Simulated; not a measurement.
## Mg2Sn, response to strain

Consider Mg$_{2}$Sn (space group Fm-3m, No. 225; a = 6.747 Å; relaxed with 0.1 eV smearing). Axes: x, y, z lie along the cube axes.

Strains are applied to the cell and any free atomic positions relax.

The values are results of plane-wave PAW DFT at the PBEsol level (unnamed code 420 eV), no spin-orbit coupling, not measurements.

Candidates:
(a) uniaxial strain ε_zz = −0.50 %
(b) uniaxial strain ε_zz = −2.50 %
(c) uniaxial strain ε_zz = −3.00 %
(d) uniaxial strain ε_zz = +2.00 %

Notes on the quantities. energy relative to the base: free energy F.

Problem. Order them by energy relative to the base, highest first.

Solution. (c) uniaxial strain ε_zz = −3.00 % (+5.6 meV/atom), (b) uniaxial strain ε_zz = −2.50 % (+3.9 meV/atom), (d) uniaxial strain ε_zz = +2.00 % (+2.3 meV/atom), (a) uniaxial strain ε_zz = −0.50 % (+0.1 meV/atom)

Whether these cells are dynamically stable was not tested.
